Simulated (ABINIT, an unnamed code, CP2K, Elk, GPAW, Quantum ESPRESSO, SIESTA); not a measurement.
## One structure in several programs: P (P1, 4 atoms in the cell)

Self-consistent single point, at a second geometry (lattice scaled by 0.98). First geometry:

```
P
1.0
    1.65500    -5.24000     0.00000
    1.65500     5.24000     0.00000
    0.00000     0.00000     4.38000
P
4
Direct
  0.09899   0.89867   0.91784
  0.39616   0.60133   0.41118
  0.59473   0.38986   0.58512
  0.91013   0.11014   0.08587
```

Shared settings, as the unnamed code writes them: kpoints.mp_grid.grid = 5 5 4; scf.occupations.method = fermi_dirac; scf.occupations.width = 0.0015 Ry. Potentials and cutoffs stand in the table.

```
code                                                                                                                                model  ΔF from the first geometry (meV/atom)  pressure (GPa)  largest force (eV/Å)  gap on the mesh (eV)       cutoff
----------------  -----------------------------------------------------------------------------------------------------------------------  -------------------------------------  --------------  --------------------  --------------------  -----------
Elk                                                          PBE, all-electron FP-LAPW, Elk's shipped species files, default APW+lo basis                                      –               –                     –                 0.189      default
CP2K                                                              PBE, GPW, DZVP-MOLOPT-SR-GTH basis, GTH-PBE potentials (GTH_POTENTIALS)                                   48.2           10.07                 1.492                 0.200  grid 400 Ry
Quantum ESPRESSO                                                                        PBE, SSSP 1.1.2 efficiency (PBE) pseudopotentials                                   46.5            9.81                 1.482                 0.191        40 Ry
GPAW                                                                                         PBE, GPAW PAW datasets PBE (gpaw-data 1.0.1)                                   48.2           10.07                 1.512                 0.195       600 eV
ABINIT                                                                                                        PBE, PAW (JTH v2.0 PBE PAW)                                   45.6            9.55                 1.454                 0.184       571 eV
unnamed                                                                                                            PBE, default PAW files                                   45.4            9.64                 1.458                 0.193      default
SIESTA            GGA PBE, numerical atomic orbitals DZP, PseudoDojo PBE standard norm-conserving potentials (rewritten from UPF to PSML)                                   50.7           10.58                 1.738                 0.242  grid 350 Ry
```

Size of the force on each atom (eV/Å): Sizes of forces hide their directions.

| code | P1 | P2 | P3 | P4 |
|---|---|---|---|---|
| CP2K | 1.026 | 1.319 | 0.833 | 1.492 |
| Quantum ESPRESSO | 1.016 | 1.331 | 0.845 | 1.482 |
| GPAW | 1.047 | 1.356 | 0.870 | 1.512 |
| ABINIT | 0.990 | 1.305 | 0.822 | 1.454 |
| unnamed code | 0.995 | 1.307 | 0.825 | 1.458 |
| SIESTA | 1.264 | 1.575 | 1.080 | 1.738 |

A dash marks a value that a program does not give, or that is left out as unsure.

Gaps are read on the mesh.

The spread over the programs that give each value: ΔF from the first geometry within 5.3 meV/atom; pressure within 1.03 GPa; largest force within 0.284 eV/Å; gap on the mesh within 0.058 eV.

CP2K and SIESTA use small atom-centred bases, whose incompleteness enters pressures, forces and empty levels differently from a plane-wave cutoff. Elk treats all electrons, but the usual bases taken here (sphere radii, linearisation, local orbitals, empty states) were not tested for convergence, so the values are no reference for the others. The unnamed code's pressure is given at a fixed set of plane waves, as the other plane-wave codes print theirs. In the force vectors, SIESTA (by 0.280) lies more than 0.08 eV/Å from the median of the plane-wave programs.

The starting cell has typed, rounded lattice constants, without a prior relaxation at this level. Its atoms were displaced at random from the sites of space group no. 64. For this run, on top of that: lattice scaled by 0.98.

Keys are those of the unnamed code.
